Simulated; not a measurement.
Density of states of the (111) slab of SnO2 (cut from a parent of space group no. 136; 18 atoms in the cell).

```xyz
18
Lattice="5.7588 0.0000 0.0000 -1.7958 5.4716 0.0000 0.0000 0.0000 20.7093" Properties=species:S:1:pos:R:3 pbc="T T T"
Sn     3.1344     1.9008     7.0000
Sn     0.2550     3.9862     8.1616
Sn     4.9302     0.6001     9.3231
Sn     2.0508     2.6856    10.4847
Sn    -0.8286     4.7711    11.6462
Sn     3.8466     1.3849    12.8078
O      4.3469     3.5749     7.0000
O      1.9218     0.2266     7.0000
O      3.2634     1.8074     9.0631
O      4.8012     0.6935     7.2600
O      0.3840     2.2743     9.3231
O      1.9218     4.3976     9.3231
O      5.0592     0.5067    11.3862
O     -0.9575     4.8645     9.5832
O      2.1798     0.9736    11.6462
O      3.7177     3.0969    11.6462
O     -0.6996     4.6776    13.7093
O      0.8383     3.5638    11.9063
```

Method: PBEsol, PAW files made with PBE (plane waves).

SCF settings: kpoints.mp_grid.grid = 3 3 1; hamiltonian.xc = pbesol; hamiltonian.pseudopotentials = {kind: paw} (the program's default PAW files); scf.occupations.method = fermi_dirac; scf.occupations.width = 0.0073 Ry. Keys of the DOS step: output.dos.nscf_kmesh.grid = 3 3 1.

The starting cell comes from a database of computed structures (which also holds hypothetical and non-ambient phases and stackings), without a prior relaxation at this level. The slab is cut from that crystal, and its faces are unrelaxed. Its lattice was rescaled in the plane by a random factor within 2.5 % of one. Spin polarisation is off, though cut faces can carry moments; the slab shows no gap. The two faces of this cut differ, and no dipole correction was used.

Total DOS (both spins), as means of the tabulated values in each energy bin; the zero is the program's Fermi level or highest filled level, and the curve is cut to this window:

```json
[
 {"E (eV)": "-7.80", "states/eV/cell": "3.02"},
 {"E (eV)": "-7.40", "states/eV/cell": "5.40"},
 {"E (eV)": "-7.00", "states/eV/cell": "5.42"},
 {"E (eV)": "-6.60", "states/eV/cell": "5.06"},
 {"E (eV)": "-6.20", "states/eV/cell": "1.14"},
 {"E (eV)": "-5.80", "states/eV/cell": "4.91"},
 {"E (eV)": "-5.40", "states/eV/cell": "2.69"},
 {"E (eV)": "-5.00", "states/eV/cell": "4.46"},
 {"E (eV)": "-4.60", "states/eV/cell": "6.71"},
 {"E (eV)": "-4.20", "states/eV/cell": "10.1"},
 {"E (eV)": "-3.80", "states/eV/cell": "9.02"},
 {"E (eV)": "-3.40", "states/eV/cell": "7.05"},
 {"E (eV)": "-3.00", "states/eV/cell": "12.0"},
 {"E (eV)": "-2.60", "states/eV/cell": "13.0"},
 {"E (eV)": "-2.20", "states/eV/cell": "6.70"},
 {"E (eV)": "-1.80", "states/eV/cell": "13.5"},
 {"E (eV)": "-1.40", "states/eV/cell": "14.4"},
 {"E (eV)": "-1.00", "states/eV/cell": "20.4"},
 {"E (eV)": "-0.60", "states/eV/cell": "20.0"},
 {"E (eV)": "-0.20", "states/eV/cell": "15.4"},
 {"E (eV)": "0.20", "states/eV/cell": "6.23"},
 {"E (eV)": "0.60", "states/eV/cell": "2.84"},
 {"E (eV)": "1.00", "states/eV/cell": "0.56"}
]
```

The curve falls from 15.4 states/eV/cell in the bin just below zero to 6.23 in the bin just above it. The 3 × 3 × 1 mesh is coarse, so the smaller peaks and dips from bin to bin may come from the sampling.

Keys are those of the program.
